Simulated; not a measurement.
## A computed series for Li: response to strain

The parent structure is Li in the bcc (W type) structure (space group Im-3m, No. 229; a = 3.434 Å; relaxed with 0.1 eV smearing). Axes: x, y, z lie along the cube axes.

Strains are applied to the cell and any free atomic positions relax.

Level of theory: DFT with PBEsol, PAW potentials and a 420 eV plane-wave cutoff, spin-orbit coupling left out.

Notes on the quantities. pressure: mean of the normal stresses, compression positive; energy relative to the base: free energy F.

| variant | pressure | energy relative to the base | volume per atom |
|---|---|---|---|
| base | 0.0 GPa | 0 meV/atom | 20.25 Å³ |
| uniaxial strain ε_zz = −3.00 % | 0.4 GPa | +0.9 meV/atom | 19.64 Å³ |
| uniaxial strain ε_zz = −2.50 % | 0.4 GPa | +0.6 meV/atom | 19.75 Å³ |
| uniaxial strain ε_zz = −2.00 % | ___ | ___ | 19.85 Å³ |
| uniaxial strain ε_zz = −1.50 % | 0.2 GPa | +0.2 meV/atom | 19.95 Å³ |
| uniaxial strain ε_zz = −1.00 % | 0.1 GPa | +0.1 meV/atom | 20.05 Å³ |
| uniaxial strain ε_zz = −0.50 % | 0.1 GPa | 0.0 meV/atom | 20.15 Å³ |
| uniaxial strain ε_zz = +1.50 % | -0.2 GPa | +0.2 meV/atom | 20.56 Å³ |
| uniaxial strain ε_zz = +2.00 % | -0.3 GPa | +0.3 meV/atom | 20.66 Å³ |
| uniaxial strain ε_zz = +2.50 % | -0.3 GPa | +0.5 meV/atom | 20.76 Å³ |

What belongs in the blanks?


- uniaxial strain ε_zz = −2.00 %, pressure: 0.3 GPa
- uniaxial strain ε_zz = −2.00 %, energy relative to the base: +0.4 meV/atom

No phonon test of stability was made.
